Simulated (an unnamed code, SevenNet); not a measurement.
## Ladder of methods for the formation enthalpy of AlB2-type HfB₂

Reference value: -1.136 ± 0.03 eV/atom (measured, 298 K, copied from a table, unchecked, not corrected to a static lattice; as tabulated in Wang et al. (2021), doi:10.1038/s41598-021-94550-5).

| level (code) | value (eV/atom) |
|---|---|
| SevenNet-l3i5 (SevenNet) | -1.012 |
| LDA (unnamed code) | [?] |
| PBE (unnamed code) | -1.008 |
| PBEsol (unnamed code) | -1.081 |
| PBE-D3(BJ) (unnamed code) | -1.083 |
| rVV10 (unnamed code) | [?] |
| r²SCAN (unnamed code) | [?] |
| HSE06 (unnamed code) | -1.089 |
| PBE0 (unnamed code) | -1.090 |

Question: What belongs in the gaps?

Answer: 
- LDA (unnamed code), value (eV/atom): -1.097
- rVV10 (unnamed code), value (eV/atom): -0.933
- r²SCAN (unnamed code), value (eV/atom): -1.070

Differences against the reference: SevenNet-l3i5 +0.124 eV/atom, LDA +0.039 eV/atom, PBE +0.128 eV/atom, PBEsol +0.055 eV/atom, PBE-D3(BJ) +0.053 eV/atom, rVV10 +0.203 eV/atom, r²SCAN +0.066 eV/atom, HSE06 +0.047 eV/atom, PBE0 +0.046 eV/atom.

Leaving aside SevenNet-l3i5, which is fitted to DFT data: Nearest, and too close to rank with a margin of 0.050 eV/atom (twice that across the reference) picked here for doubts on the reference and the settings, and for temperature and zero-point motion: LDA (+0.039 eV/atom), PBE0 (+0.046 eV/atom), HSE06 (+0.047 eV/atom), PBE-D3(BJ) (+0.053 eV/atom), PBEsol (+0.055 eV/atom), r²SCAN (+0.066 eV/atom). rVV10 (+0.203 eV/atom) lies farthest from it. Within 0.3 eV/atom: LDA, PBE, PBEsol, PBE-D3(BJ), rVV10, r²SCAN, HSE06, PBE0. The least costly first-principles kind among them: DFT without exact exchange (LDA, PBE, PBEsol, PBE-D3(BJ), rVV10, r²SCAN).

The measured value isn't corrected to a static lattice, so vibrations enter the comparison.  Density-functional levels without +SOC have no spin–orbit coupling, which shifts binding energies of heavy elements. SevenNet-l3i5, LDA, PBE, PBEsol, PBE-D3(BJ), rVV10, r²SCAN, HSE06, PBE0: an element's reference phase differs from the standard state of thermochemical tables. HSE06, PBE0: hybrids on metals are sensitive to the k mesh and can open a false gap. Values are at the level's own equilibrium cell; PBE0 at the r²SCAN cell, and HSE06's boron reference wasn't relaxed under HSE06. The unnamed code's density-functional and Hartree–Fock values are scalar-relativistic unless marked +SOC, with PAW data made under PBE.

Machine-learned potentials (SevenNet-l3i5) are trained on DFT data, which may include these solids.

Differences are worked out from the printed values.
